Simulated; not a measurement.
A constructed model of the (111)B surface of 3C silicon carbide, C-terminated, (√3x√3)R30° B adatom at H3 (bottom of the slab: 3 H on 3 bottom sites)

These are r2SCAN, at the PBE geometry (plane waves to 500 eV, PAW) values and carry that method's errors.

Slab: 28 atoms, 10.6 Å thick at the start with caps and adatoms (thin: gaps and levels are the slab's own); k 6x6x1, smearing 0.025 eV, dipole-corrected; single point; on the structure that PBE left under its start's symmetry; no spin, no spin-orbit, no U. It is one candidate, not shown to be the stable structure of the face.

```json
{
 "gap_of_the_slab_on_its_k_mesh": "1.99 eV",
 "highest_filled_level_below_the_top_vacuum_level": "6.53 eV",
 "cost": "around 70 core-seconds (rough)"
}
```
